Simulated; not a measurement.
Take NbN in the rock salt structure (space group Fm-3m, No. 225; a = 4.3801 Å) as the base.

Perturbation: every Nb is replaced by Y, then cell and atoms are relaxed.

Levels (PAW): PBEsol (420 eV, no spin-orbit coupling); r2SCAN (500 eV, no spin-orbit coupling).

The geometry is relaxed with PBEsol.

- PBEsol hole mass: 0.16, 0.99, 0.99 mₑ (at Γ)
- PBEsol lowest conduction level above the VBM at special points: X 0.08 eV; U 2.43 eV; K 2.43 eV; Γ 3.13 eV
- PBEsol width of the top valence band: 2.32 eV
- PBEsol smallest direct gap: 0.45 eV

Problem. What does r2SCAN give at this geometry for the hole mass, lowest conduction level above the VBM at special points, width of the top valence band and smallest direct gap?

Solution. The hole mass (degenerate bands, along [100]) goes from 0.16, 0.99, 0.99 mₑ (at Γ) to 0.17, 1.1, 1.1 mₑ (at Γ); the lowest conduction level above the VBM at special points becomes X 0.54 eV; U 2.88 eV; K 2.88 eV; Γ 3.59 eV (PBEsol: X 0.08 eV; U 2.43 eV; K 2.43 eV; Γ 3.13 eV); the width of the top valence band rises by 0.03 eV (2.32 eV → 2.35 eV); the smallest direct gap goes up by 0.47 eV, from 0.45 eV to 0.92 eV.

Single points use the geometry relaxed with PBEsol. Masses are band curvatures over ±0.01 Å⁻¹ around the edge. Whether these cells are dynamically stable was not tested. All final runs are without spin polarisation. The zero or small gap of YN can change with the level of theory.
